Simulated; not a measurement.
Cost and result by functional for the adsorption energy of H on the 1x1 (100) surface of monoclinic ZrO2 (cut with top plane 2 O), one in a 1x1 cell, started at the site 'hollow O-O-O over O at depth 6.9 Å', in the program (plane waves, PAW). Single points on the PBE structure, on one kind of machine; costs are rough ratios of the slab run's core time (references not counted) to the cheapest single point. r2SCAN's cost holds its higher cutoff (500 against 420 eV). Differences are taken against r2SCAN for comparison alone: no measured value is at hand, so the table doesn't rank accuracy. The points keep PBE's geometry, so the relaxation of a polaron and the settling of charge on one site are left out.

Host crystal: monoclinic ZrO2, with a band gap (PBE, scalar-relativistic without spin-orbit coupling).

Slab: 25 atoms, 9.4 Å thick at the start under the adsorbate (thin: gaps and levels are the slab's own); k 4x4x1, smearing 0.01 eV, dipole-corrected; 12 atoms held, the rest relaxed; no symmetry held; spin-polarised, no spin-orbit, no U, no dispersion correction. The starting moment vanished. At the end it is bonded to O. In PBE it is, or lies within 0.03 eV of, the lowest of the starts that converged. These notes are the PBE run's. RPBE: The program's check for a lower electronic state was not made. r2SCAN: The program's check for a lower electronic state was not made. Adsorption energies are against ½ H2(g). A negative adsorption energy means that the adsorbate is more stable on the surface than in its reference.

```json
[
 {"functional": "RPBE", "relative cost": "1", "adsorption energy (eV)": "0.93", "less r2SCAN (eV)": "0.06"},
 {"functional": "r2SCAN", "relative cost": "2", "adsorption energy (eV)": "0.87", "less r2SCAN (eV)": "0.00"},
 {"functional": "PBE (the relaxed run's value)", "relative cost": "–", "adsorption energy (eV)": "0.75", "less r2SCAN (eV)": "-0.13"}
]
```

The values span 0.18 eV, while the single points' costs differ by a factor of roughly 2. Differences are of unrounded values.

The program is an electronic-structure code.
